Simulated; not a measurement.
Start of a relaxation of Sb-slab on hBN (a run towards one local minimum of the spacing) (layers strained to one cell):

```yaml
crystal:
  lattice:
    - [4.34540, 0.00000, 0.00000]
    - [-2.17270, 3.76323, 0.00000]
    - [0.00000, 0.00000, 30.10000]
  atoms:
    - { symbol: B, position: [0.33333, 0.33333, 0.29900] }
    - { symbol: B, position: [0.66667, 0.00000, 0.29900] }
    - { symbol: B, position: [0.00000, 0.66667, 0.29900] }
    - { symbol: N, position: [0.33333, 0.00000, 0.29900] }
    - { symbol: N, position: [0.66667, 0.66667, 0.29900] }
    - { symbol: N, position: [0.00000, 0.33333, 0.29900] }
    - { symbol: Sb, position: [0.00000, 0.00000, 0.40199] }
    - { symbol: Sb, position: [0.33333, 0.66667, 0.45183] }
    - { symbol: Sb, position: [0.66667, 0.33333, 0.52658] }
    - { symbol: Sb, position: [0.00000, 0.00000, 0.57641] }
    - { symbol: Sb, position: [0.33333, 0.66667, 0.65116] }
    - { symbol: Sb, position: [0.66667, 0.33333, 0.70100] }
```

Computed with PBE+D3(BJ) (plane waves to 420 eV, PAW). Scalar-relativistic, without spin–orbit coupling. Its k-point mesh 12×12×1, Fermi–Dirac width 0.05 eV. A dipole correction is on.

Held fixed: the whole cell; x and y of atoms 11, 12 are held; free forces relaxed under 0.012 eV/Å.

Task: What does it relax into, and how much energy is released?

Result: The energy falls by 0.086 eV, and the end has space group P3, which the start had and the run cannot lower; the largest move of an atom within the cell is 0.250 Å (Sb8).

```yaml
crystal:
  lattice:
    - [4.34540, 0.00000, 0.00000]
    - [-2.17270, 3.76323, 0.00000]
    - [0.00000, 0.00000, 30.10000]
  atoms:
    - { symbol: B, position: [0.33330, 0.33330, 0.29249] }
    - { symbol: B, position: [0.66670, 0.00000, 0.29249] }
    - { symbol: B, position: [0.00000, 0.66670, 0.29249] }
    - { symbol: N, position: [0.33344, 0.00002, 0.29239] }
    - { symbol: N, position: [0.66658, 0.66656, 0.29239] }
    - { symbol: N, position: [0.99998, 0.33342, 0.29239] }
    - { symbol: Sb, position: [0.00000, 0.00000, 0.40955] }
    - { symbol: Sb, position: [0.33333, 0.66667, 0.46014] }
    - { symbol: Sb, position: [0.66667, 0.33333, 0.53305] }
    - { symbol: Sb, position: [0.00000, 0.00000, 0.58292] }
    - { symbol: Sb, position: [0.33333, 0.66667, 0.65595] }
    - { symbol: Sb, position: [0.66667, 0.33333, 0.70673] }
```
